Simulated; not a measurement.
**Mg2Sn, pressure series**

Start from Mg₂Sn (space group Fm-3m, No. 225; a = 6.761 Å).

Cell and atoms are relaxed at each pressure.

Computed with DFT with r2SCAN, PAW potentials and a 500 eV plane-wave cutoff, without spin-orbit coupling.

| pressure (GPa) | volume per atom (Å³/atom) |
|---|---|
| -2 | 27.033 |
| -1 | 26.359 |
| 0 | 25.759 |
| 0.9 | 25.283 |
| 2.1 | ? |
| 4.5 | 23.718 |
| 15 | 20.840 |
| 22.5 | 19.504 |
| 30 | 18.471 |

Fit the third-order Birch–Murnaghan form P(V) = (3B₀/2)[(V₀/V)^(7/3) − (V₀/V)^(5/3)]·[1 + (3/4)(B₀′ − 4)((V₀/V)^(2/3) − 1)] (squares taken in P) to the rows shown and predict the withheld row.

Least squares on the printed values gives V₀ = 25.765 Å³/atom, B₀ = 46.1 GPa, B₀′ = 4.0; this predicts 24.709 Å³/atom, and the run gives 24.710 Å³/atom, in agreement.

Load acts through the strain it causes; cell and atoms are relaxed under it. No phonon test of stability was made. Competing high-pressure phases were not computed.
